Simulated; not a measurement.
ZrSe2, response to strain

The parent structure is ZrSe₂ in the CdI2 type structure (space group P-3m1, No. 164; a = 3.660 Å, c = 5.841 Å; layered, stacked along the Cartesian z axis; relaxed with 0.1 eV smearing). Axes: x lies along a and z along c of the hexagonal cell.

Strains are applied to the cell and any free atomic positions relax.

All numbers come from PBEsol-D3(BJ)/PAW, without spin-orbit coupling.

Notes on the quantities. energy relative to the base: free energy F.

```csv
uniaxial strain ε_xx (%),energy relative to the base (meV/atom)
-2.5,5.2
-2,3.3
-1.5,1.9
-1,?
-0.5,0.2
0,0.0
```

Task: Fit ΔE = Aε² + Bε³ (ε in %) to the rows shown and predict the withheld row.

Result: Least squares on the printed values gives A = 0.836 and B = 0.0022 meV/atom (largest residual 0.0 meV/atom); this predicts 0.8 meV/atom, and the run gives 0.8 meV/atom, in agreement.

Stability against distortions was not tested. All final runs are without spin polarisation.
